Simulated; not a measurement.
Base system: Li2O2 (space group P6_3/mmc, No. 194; a = 3.1609 Å, c = 7.6902 Å; with O–O pairs, as in a peroxide).

(Cell as relaxed with PBE.)

Levels (PAW): PBE (420 eV, no SOC); PBEsol (420 eV, no SOC).

Each level relaxes its own structure.

```tsv
quantity	PBE	PBEsol
volume per atom	8.32 Å³	___
lattice parameter a	3.161 Å	___
lattice parameter c	7.690 Å	___
```

Question: Predict the PBEsol column.

Answer: 
- volume per atom, PBEsol: 7.99 Å³
- lattice parameter a, PBEsol: 3.123 Å
- lattice parameter c, PBEsol: 7.565 Å

PBE's volume per atom lies 0.33 Å³ above PBEsol's (4.1 %); PBE's lattice parameter a lies 0.038 Å above PBEsol's (1.2 %); PBE's lattice parameter c lies 0.1255 Å above PBEsol's (1.7 %). Neither level is exact; PBEsol is the comparison here, not a measurement.

No phonon test of stability was made.
